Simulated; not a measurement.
A periodic model of amorphous germanium telluride (Ge20Te80): The frame is taken from the quench, at a set temperature of 300 K (mean kinetic temperature of the stretch 304 K), run with the CHGNet potential and a short-range wall. The volume is set by the preparation, not predicted. It is a model cell: composition and starting density were chosen by hand, and all elements were melted together. Levels lie close to the Fermi energy in this frame, and no moments were tried. The stretch lasted under a few ps.

```xyz
100
Lattice="15.1522 0.0000 0.0000 0.0000 15.1522 0.0000 0.0000 0.0000 15.1522" Properties=species:S:1:pos:R:3 pbc="T T T"
Ge     9.2972     7.3415    12.8501
Ge     7.1119     1.8646     3.1359
Ge     5.7162     4.3540     8.8748
Ge    14.3253     1.1533    11.8636
Ge     9.6465     0.1255    11.9639
Ge     5.6346    13.6825     6.6291
Ge    13.9971     0.1533     5.6483
Ge     5.4586     6.7206     0.9220
Ge     0.7444     4.7692     5.7432
Ge     1.7552    12.7713    11.2131
Ge     6.1429    10.0725     3.8451
Ge     8.8181    11.3972    14.0631
Ge    11.9568     1.7381    15.0746
Ge    14.2118     4.9240     9.5035
Ge     8.9453    11.8804     8.4873
Ge     0.6132     8.0009     3.4815
Ge     2.3725     5.6485    11.8595
Ge    14.6140    11.5743     4.0753
Ge    13.0065    12.6434    12.9164
Ge    11.7088     3.7911     6.3760
Te    11.4082     5.3821     3.9830
Te    12.5254    12.9301     6.0318
Te    10.4174     0.7389     4.7107
Te    11.5567     2.2985    11.3222
Te    11.5178     8.5424    11.4043
Te     6.3353     6.8410    10.1533
Te     3.9104     4.5508     6.9766
Te     8.7873     7.4702     8.6874
Te     8.2743     8.1045     4.0657
Te     1.7880    10.5614     2.5088
Te     6.7108    14.5631     8.8836
Te    13.6888     9.9759    14.3163
Te     3.5686    14.3413     4.6282
Te    10.4202    13.7015    14.2335
Te     9.5066    14.2572     7.2168
Te    13.2663     4.2890    15.0487
Te    11.3985     8.3423    14.6493
Te     1.1373     2.5625     3.9072
Te    10.8785    13.8811     9.8820
Te     5.8380    10.5079     6.5051
Te    12.5809     1.5923     7.7095
Te    14.7010     7.2781     5.9941
Te     1.8016     6.4891     9.1430
Te     6.3570    11.0323     9.2444
Te     2.0723    11.8697    13.7410
Te     0.0631     3.7873    12.0176
Te    14.2909     6.6510     1.3872
Te     4.0734     3.3697    10.7384
Te    14.9261     2.1926     0.6189
Te     3.3629    11.3213     9.5088
Te     4.5293     9.2880     1.4629
Te     1.4150     0.4286    13.8423
Te     7.5098    13.8436    11.9480
Te     8.1863     4.1418    14.8922
Te     1.0271    14.3491     6.8267
Te    13.3524    10.5249     6.9276
Te     8.6360     3.2094    10.1429
Te     5.8043     1.6462     7.4462
Te     2.1007     5.7655     3.1541
Te     3.5263    14.9104    11.4717
Te     0.2126     2.8120     7.8032
Te     9.8375    10.1213     1.6965
Te    13.5898     3.5017     4.1910
Te     2.6266     9.2473     5.0157
Te    13.7466     6.5894    11.7276
Te     1.4229    11.3865     6.5026
Te     8.0458     6.9667     0.3135
Te     0.0555    14.2035     3.4626
Te     5.0118    12.6330     2.9108
Te     4.4754    14.9830    14.1462
Te     1.4945     8.9796    10.2781
Te     6.5467    13.1897    14.7839
Te     5.7939     7.0421     7.3108
Te    11.9798    11.2109     3.0485
Te     6.5588     2.7101    11.9165
Te    13.3061    15.0186     1.4601
Te    10.4026     3.1818     1.8057
Te     5.7538     5.9943    13.1905
Te    11.2357     5.1650    11.9141
Te     7.1677     4.3837     4.1155
Te     4.5910    11.0513    12.7520
Te     2.7840     5.1964    14.4330
Te    14.4450    14.0877    10.0345
Te     9.6331     5.0112     8.0405
Te     4.9753     6.3296     3.4576
Te     1.0101     7.7565    14.8664
Te     8.7923     9.9696     6.2778
Te     9.3550     1.0566     0.2718
Te     7.2327    14.0169     4.2889
Te    14.5528    12.4995     0.0223
Te     8.3812     2.3659     5.6869
Te    12.6380     6.2513     7.7952
Te    11.2727    10.1191     9.0085
Te     9.5663    13.0256     2.8349
Te     5.6694     3.4421     1.1706
Te    14.6096    11.3783    10.9245
Te     7.2893     9.7653    12.4292
Te     1.6290     1.3370     9.5519
Te     4.3883     1.6529     2.8901
Te    10.7852    11.4861    11.8531
```

Level of theory: PBE, scalar-relativistic without spin-orbit coupling, PAW (unnamed code default set, large-core Te) (plane waves to 420 eV). Sampling: the zone centre alone; Fermi-Dirac width 0.05 eV; no spin polarisation. One k-point is coarse where levels lie close to the Fermi energy, as here: forces can move by some tenths of an eV/Å on a denser mesh.

Question: What static pressure (without the ions' kinetic part) does the frame have on this sampling and cutoff?

Answer: 15.6 kbar

Question: Predict the force on each atom.

Answer: 
```tsv
atom	Fx	Fy	Fz
Ge1	-0.33	0.35	-0.04
Ge2	-0.09	-0.46	-0.42
Ge3	0.96	-0.45	0.17
Ge4	0.07	-0.30	0.15
Ge5	0.67	0.39	0.40
Ge6	-0.47	-0.19	-0.83
Ge7	-0.17	0.23	-0.05
Ge8	-0.68	0.39	-0.93
Ge9	0.36	-0.30	-0.55
Ge10	0.05	0.26	0.00
Ge11	-0.26	-0.47	-1.37
Ge12	-0.16	-0.47	0.11
Ge13	-0.34	0.17	-0.58
Ge14	1.00	-0.08	0.34
Ge15	0.23	-0.36	0.38
Ge16	-0.14	0.08	-0.19
Ge17	0.02	-0.61	-0.73
Ge18	0.59	0.12	0.23
Ge19	0.35	0.20	-0.23
Ge20	-0.09	0.56	-0.52
Te21	-0.39	0.35	-0.45
Te22	-0.61	0.77	-0.43
Te23	0.89	-0.30	-0.48
Te24	0.45	0.20	0.26
Te25	0.26	-0.13	0.71
Te26	-0.31	0.19	0.57
Te27	-0.35	0.46	-0.47
Te28	-0.27	1.10	0.23
Te29	-0.10	0.30	-0.12
Te30	-0.27	-0.02	0.38
Te31	0.19	0.25	0.73
Te32	0.41	-0.26	-0.46
Te33	-0.64	0.09	0.24
Te34	0.56	0.34	-0.19
Te35	0.03	0.66	-0.43
Te36	-0.03	0.13	-0.39
Te37	-0.97	-0.52	0.09
Te38	0.62	-0.46	0.15
Te39	-0.02	-0.34	-0.36
Te40	-0.30	0.35	-0.08
Te41	0.33	-0.52	0.82
Te42	-0.16	0.50	0.54
Te43	-0.52	-0.44	-0.45
Te44	0.68	0.10	0.91
Te45	0.17	-0.43	0.18
Te46	0.56	0.74	-0.19
Te47	-0.10	0.30	0.20
Te48	-0.72	-0.02	0.33
Te49	0.85	-0.19	0.06
Te50	-0.06	-0.38	0.16
Te51	0.73	-0.04	0.16
Te52	-0.58	0.53	-0.20
Te53	-1.09	-0.58	-0.05
Te54	0.49	0.15	-0.23
Te55	0.64	0.02	0.33
Te56	0.55	-0.71	0.27
Te57	-0.29	-0.21	0.31
Te58	-0.50	-0.16	-0.03
Te59	0.28	-0.14	-0.17
Te60	0.50	0.12	0.13
Te61	-0.94	0.47	-0.55
Te62	-0.73	-0.24	-0.89
Te63	-0.03	0.20	0.25
Te64	0.31	0.13	-0.13
Te65	0.17	-0.15	0.31
Te66	-0.33	0.29	-0.20
Te67	0.99	0.29	0.71
Te68	0.73	-0.60	-0.03
Te69	0.36	-0.26	-0.05
Te70	-0.36	0.48	0.23
Te71	-0.14	0.03	0.20
Te72	0.13	-0.18	-0.17
Te73	-0.24	-0.41	-0.39
Te74	0.23	0.55	0.36
Te75	-0.01	-0.28	0.59
Te76	-0.45	0.03	-0.13
Te77	-0.09	0.72	0.99
Te78	-0.37	-0.28	-0.06
Te79	0.09	-0.28	0.12
Te80	0.01	0.96	0.09
Te81	0.19	0.03	-0.30
Te82	0.42	0.53	1.13
Te83	0.07	0.43	-0.12
Te84	-0.03	-0.56	-0.58
Te85	-0.18	-0.09	1.19
Te86	0.09	-0.44	-0.29
Te87	0.08	0.17	-0.31
Te88	-1.08	-0.55	-0.32
Te89	-0.34	0.14	0.13
Te90	0.39	0.41	0.76
Te91	0.26	-0.19	0.91
Te92	-0.40	-0.13	-0.96
Te93	-0.30	0.24	-0.87
Te94	0.37	-0.49	-0.08
Te95	-0.25	0.33	-1.03
Te96	-0.81	-0.75	0.08
Te97	0.54	-0.33	0.05
Te98	0.28	-0.25	0.85
Te99	-0.55	-0.52	0.39
Te100	-0.56	-0.36	0.18
```
(forces in eV/Å)
